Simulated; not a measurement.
The slab is alpha-Al2O3(0001), fully hydroxylated, (sqrt3 x sqrt3)R30 cell, 3 oxygen layers, lowest OH layer fixed; cell 8.3 x 8.3 Å at 120°; about 4 Å thick over the host's atoms, 18 atoms held. Calculation: PBE-D3(BJ) (plane waves to 420 eV, PAW). Sampling: 1x1x1 k points. The slab states were run without spin polarisation. No spin-orbit coupling. No Hubbard U. A thicker slab, a larger cell or a denser mesh can move such energies by a tenth of an eV or more. Each barrier is the saddle point's height over the relaxed start (climbing-image NEB, finished by a saddle search where needed); no vibrational corrections are included. The saddle order is not shown. The ends were relaxed from one prepared geometry each.

Structure at the top of the path for: H2O attacks the fragment of TaF5 (twice exchanged) and HF forms, starting from the surface left by an earlier step (the surface fragment of TaF5 exchanges a second ligand with a neighbouring O-H group), after HF has left.

```xyz
62
Lattice="7.1697 4.1394 0.0000 -7.1697 4.1394 0.0000 0.0000 0.0000 24.0000" Properties=species:S:1:pos:R:3 pbc="T T T"
O      0.7766     1.2506     6.2054
O     -1.8728     2.7951     6.2904
O      3.0751     2.8693     6.1577
O     -3.8819     4.2548     6.3568
O      0.9003     4.1731     6.1322
O      5.5910     4.2097     6.1668
O     -1.5891     5.4204     6.1460
O      3.1347     5.6230     6.2754
O      0.7489     6.9410     6.1118
Al    -2.4096     1.4025     5.2524
Al     2.3873     1.3718     5.3807
Al    -0.0161     5.5131     5.2891
Al    -0.0183     0.0145     5.0010
Al    -2.3762     4.1535     4.9715
Al     2.3560     4.0634     4.9176
O     -0.9268     1.3865     4.0271
O     -3.1415     2.6846     4.0238
O      1.6306     2.6352     4.0115
O     -5.5210     4.2283     4.0521
O     -0.7485     4.2256     4.0147
O      4.0064     4.2594     4.0316
O     -3.2974     5.5070     4.0472
O      1.4976     5.5033     4.0260
O     -0.7400     6.8029     4.0272
Al    -4.7960     2.7698     3.0983
Al    -0.0105     2.7517     3.0901
Al     4.7727     2.7539     3.1107
Al    -2.4084     1.3519     2.7341
Al     2.3722     1.3416     2.7792
Al    -0.0156     5.4855     2.7427
O      0.7805     1.4789     1.8516
O     -1.5430     2.7189     1.8989
O      3.2293     2.7228     1.9085
O     -4.1027     4.0671     1.8426
O      0.6912     4.0650     1.8441
O      5.4622     4.0673     1.8478
O     -1.6118     5.6269     1.8497
O      3.1639     5.6186     1.8573
O      0.8371     6.8682     1.9048
H      0.9194     2.0070     1.0524
H     -1.2222     2.5696     1.0019
H      3.5469     2.5821     1.0092
H     -3.1249     4.0920     1.8338
H      1.6695     4.0952     1.8381
H      6.4402     4.0952     1.8418
H     -1.4827     6.1618     1.0534
H      3.2922     6.1378     1.0508
H      1.1499     6.7560     1.0000
H      0.3338     2.1115     6.3150
H      4.0461     2.8693     6.2648
H      1.2089     4.2619     7.0453
H      5.8238     4.4618     7.0749
H     -1.4634     5.0928     7.0613
H      2.3639     6.1849     5.9824
H      0.7589     7.0791     7.0719
Ta    -3.2899     2.9852     7.6461
F     -1.2428     4.2972     8.5372
F     -2.4066     1.5846     8.6330
F     -5.0315     2.5260     8.3784
O     -3.3739     4.3184     9.2291
H     -2.1596     4.4677     9.1634
H     -3.8400     4.0634    10.0386
```

| Quantity | Result |
|---|---|
| Forward barrier | 0.58 eV |
| Backward barrier | 0.42 eV |
| Steps of the saddle search | 13 |
| Barrier without the D3 term at these geometries | 0.62 eV |
| Cost of this run | around 30 core-minutes (rough) |

Here TaF5 is the monomer.
